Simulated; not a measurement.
The parent structure is ZnInGaO$_{4}$ (space group R3m, No. 160; a = 3.3107 Å, c = 25.7621 Å (hexagonal axes)). It is an ordered model with Ga and Zn in separate layers; in the real crystal they share one site at random, which gives R-3m.

All numbers come from r2SCAN (PAW; 500 eV plane waves; no SOC).

Base values:

```
Property     Value
--------  --------
Pressure  0.00 GPa
```

The change: an isotropic linear strain of +0.84 %, atoms relaxed at fixed cell.

**Question.** How does this affect the pressure and energy relative to the base?

**Answer.** The pressure (mean of the normal stresses, compression positive) goes from zero to -4.28 GPa; the energy grows by 4.1 meV/atom.

Whether these cells are dynamically stable was not tested.
